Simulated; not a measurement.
H on the unreconstructed (100) surface of rock-salt YN (top plane N + Y), one in a 2x2 cell: adsorption energies (eV for each) against ½ H2(g) (plane waves, PAW). Structures relaxed with PBE, with symmetry holding H over its starting site, so that the higher sites need not be minima; the other functionals are single points on them, with slab and gas at the same level. No dispersion, zero-point or thermal terms.

```tsv
site	PBE	RPBE	r2SCAN
top Y	1.70	?	1.81
top N	-0.23	?	-0.07
hollow N-N-Y-Y	1.44	?	1.49
```

### Question
What belongs in the gaps?

### Answer

- top Y, RPBE: 1.70
- top N, RPBE: -0.05
- hollow N-N-Y-Y, RPBE: 1.51

RPBE moves the energies by 0.08 eV on average against PBE and puts 'top N' lowest, as PBE does. r2SCAN moves the energies by 0.11 eV on average against PBE and puts 'top N' lowest, as PBE does.

The program is a code for electronic structure.
